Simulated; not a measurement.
# (BaTiO3)1/(PbTiO3)1 cubic perovskite (001) superlattice on SrTiO3 (BaTiO3 and PbTiO3 held in this type, which need not be the stable form; untilted and non-polar, as the cell's symmetry holds it, where a distortion can lie lower)

A (001) superlattice of 1 unit cells of BaTiO3 and 1 of PbTiO3 (both in the cubic perovskite type), in-plane lattice that of SrTiO3; the cell holds Ba1O6Ti2Pb1 (BaTiO3 and PbTiO3 held in this type, which need not be the stable form; untilted and non-polar, as the cell's symmetry holds it, where a distortion can lie lower).

Computed with PBE (plane waves to 420 eV, PAW). Scalar-relativistic, without spin–orbit coupling; the runs are not spin-polarised; with elements this heavy it can move edges by tenths of an eV. Its k-point mesh 6×6×3, Fermi–Dirac width 0.01 eV.

- period: 8.08 Å
- in-plane lattice vector: 3.936 Å
- strain of bulk BaTiO3 held on this lattice, in plane and along the normal: -2.06 %, then +1.61 %
- strain of bulk PbTiO3 held on this lattice, in plane and along the normal: -0.76 %, then +0.65 %
- PBE gap of the superlattice over the mesh and listed points off it: 1.87 eV

```yaml
crystal:
  lattice:
    - [3.93647, 0.00000, 0.00000]
    - [0.00000, 3.93647, 0.00000]
    - [0.00000, 0.00000, 8.07528]
  atoms:
    - { symbol: Ba, position: [0.00000, 0.00000, 0.00000] }
    - { symbol: O, position: [0.50000, 0.50000, 0.00000] }
    - { symbol: Ti, position: [0.50000, 0.50000, 0.25313] }
    - { symbol: O, position: [0.50000, 0.00000, 0.25269] }
    - { symbol: O, position: [0.00000, 0.50000, 0.25269] }
    - { symbol: Pb, position: [0.00000, 0.00000, 0.50000] }
    - { symbol: O, position: [0.50000, 0.50000, 0.50000] }
    - { symbol: Ti, position: [0.50000, 0.50000, 0.74687] }
    - { symbol: O, position: [0.50000, 0.00000, 0.74731] }
    - { symbol: O, position: [0.00000, 0.50000, 0.74731] }
```
